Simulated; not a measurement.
# How the cohesive energy of Si (model structure, from the lonsdaleite type, P6₃/mmc, No. 194) moves with the method

No measured value is used here.

| level (code) | value (eV/atom) | cell (Å³/atom) |
|---|---|---|
| LDA | 5.28 | 19.68 |
| PBE | 4.55 | 20.44 |
| PBE-D3(BJ) | 4.86 | 19.90 |

Each level is taken at its own relaxed cell. The program's density-functional and Hartree–Fock values are scalar-relativistic unless marked +SOC, with PAW data made under PBE.

A model structure was made by putting elements into a prototype or built by hand; it is no filed structure, need not be a known phase, and can be a saddle point held by its symmetry.

The program is a first-principles code.
